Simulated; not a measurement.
Consider a 40-atom cell of (Sr,Ba)TiO3 started in the perovskite structure, site fractions Sr 0.500, Ba 0.500, short-range order -1.00 among the nearest mixed sites (0 is random, a negative value favours unlike neighbours), space group P1 at the end. Its start:

```
CELL_PARAMETERS angstrom
      8.04081     0.00742     0.00827
      0.00742     8.00896     0.00428
      0.00827     0.00428     8.01313
ATOMIC_POSITIONS crystal
  Ba 0.99444 0.99470 0.99584
  Sr 0.99083 0.99250 0.49314
  Sr 0.99085 0.49299 0.99233
  Ba 0.99454 0.49508 0.49538
  Sr 0.49098 0.99293 0.99206
  Ba 0.49462 0.99470 0.49513
  Ba 0.49422 0.49486 0.99565
  Sr 0.48992 0.49231 0.49321
  Ti 0.24010 0.24079 0.24231
  Ti 0.24019 0.24105 0.74236
  Ti 0.23995 0.74081 0.24237
  Ti 0.24003 0.74105 0.74224
  Ti 0.74022 0.24227 0.24088
  Ti 0.74038 0.24150 0.74087
  Ti 0.74002 0.74189 0.24182
  Ti 0.74000 0.74161 0.74181
  O  0.25401 0.25072 0.00604
  O  0.25459 0.25279 0.50609
  O  0.25465 0.75284 0.00587
  O  0.25418 0.75070 0.50577
  O  0.75464 0.25349 0.00596
  O  0.75439 0.25051 0.50586
  O  0.75430 0.75046 0.00599
  O  0.75501 0.75335 0.50609
  O  0.25283 0.00383 0.25323
  O  0.25587 0.00395 0.75517
  O  0.25577 0.50392 0.25533
  O  0.25285 0.50404 0.75307
  O  0.75593 0.00404 0.25488
  O  0.75293 0.00395 0.75356
  O  0.75295 0.50395 0.25349
  O  0.75589 0.50398 0.75499
  O  0.00679 0.25188 0.25288
  O  0.00703 0.25229 0.75506
  O  0.00680 0.75219 0.25461
  O  0.00694 0.75197 0.75248
  O  0.50694 0.25261 0.25465
  O  0.50682 0.25170 0.75248
  O  0.50679 0.75202 0.25226
  O  0.50702 0.75229 0.75440
```

Level of theory: PBE (plane waves to 420 eV, PAW). Spin–orbit coupling is left out; the runs are not spin-polarised; PBE gaps are too small against experiment. Its k-point mesh 3×3×3, Fermi–Dirac width 0.01 eV.

Task: Predict the alloy's volume, bond lengths and gap.

Result: 
- volume per atom: 12.84 Å³
- Ba–O bonds (within 1.22 times the sum of covalent radii): 2.834 Å on average, from 2.759 to 2.923 (48)
- O–Sr bonds (within 1.22 times the sum of covalent radii): 2.836 Å on average, from 2.686 to 2.998 (48)
- O–Ti bonds (within 1.22 times the sum of covalent radii): 2.008 Å on average, from 1.875 to 2.148 (48)
- Ba–Ti contacts between cations, not bonds (within 1.22 times the sum of covalent radii): 3.469 Å on average, from 3.401 to 3.564 (32)
- structure type: still perovskite, with 12 O around each Ba and Sr and 6 O around each Ti, but distorted: Ti sits off the centre of its octahedron, hence the spread of Ti–O lengths
- PBE gap over the mesh and listed points off it: 2.41 eV
